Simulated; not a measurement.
Here is the system:

```
CsSnI3
1.0
    5.95509     0.00000     0.00000
    0.00000     5.95509     0.00000
    0.00000     0.00000     5.95509
Cs Sn I
1 1 3
Direct
  0.50000   0.50000   0.50000
  0.00000   0.00000   0.00000
  0.50000   0.00000   0.00000
  0.00000   0.50000   0.00000
  0.00000   0.00000   0.50000
```

These are PBEsol with spin-orbit coupling, rigid bands (plane waves, PAW) values and carry that method's errors. Condition of this run: hydrostatic pressure 2 GPa (the target of the relaxation). Geometry: cell and atoms relaxed with PBEsol, then loaded as said.

Question: Predict the hole conductivity mass (n e² τ/σ) at 300 K, by direction if it differs.

Answer: 0.22 mₑ.

Question: What conductivity effective mass do dilute electrons have at 300 K?

Answer: 0.21 mₑ.

Question: And the band gap?

Answer: 0.31 eV at this level. PBEsol with spin-orbit coupling probably inverts the band edges at R in this compressed cubic cell, so this gap can't be read as an ordinary semilocal underestimate, and the masses above belong to that band order.

Rigid bands, one relaxation time for all states, no polarons.

CsSnI3 under load (space group Pm-3m): a high-temperature phase held by its symmetry.
